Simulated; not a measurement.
## Point defect Si on the Al site (Si_Al) in an ideal free-standing model of monolayer AlN

Calculation: PBE, PAW (plane waves to 420 eV). Cell and caveats: 32-site cell; 2×2×1 Γ-centred k-points; start: the Al site; finite-size errors of tenths of an eV.

Neighbours after relaxation, in Å: of the Si atom: N 1.75, N 1.75, N 1.75.

Formation energies E_f are those of the neutral cell. Chemical conditions: Al-rich (Δμ(Al) = 0.00 eV, Δμ(Si) = -0.19 eV, bounded by beta Si3N4; only phases computed here count, gases as isolated molecules at 0 K); N-rich (Δμ(Al) = -1.72 eV, Δμ(Si) = -2.47 eV, bounded by beta Si3N4; only phases computed here count, gases as isolated molecules at 0 K). Reference phases: Al: fcc Al, Si: silicon.

```tsv
charge	moment (μB)	point group	largest move off a lattice site (Å)	E_f, Al-rich (eV)	E_f, N-rich (eV)
0	1.0	C3v	0.45	1.61	2.18
```

Point groups are those of the whole cell at tolerances of 0.03 and 0.1 Å ("near" where only the looser one holds); none is given for unsettled states.

All states together cost roughly 13 core-minutes.
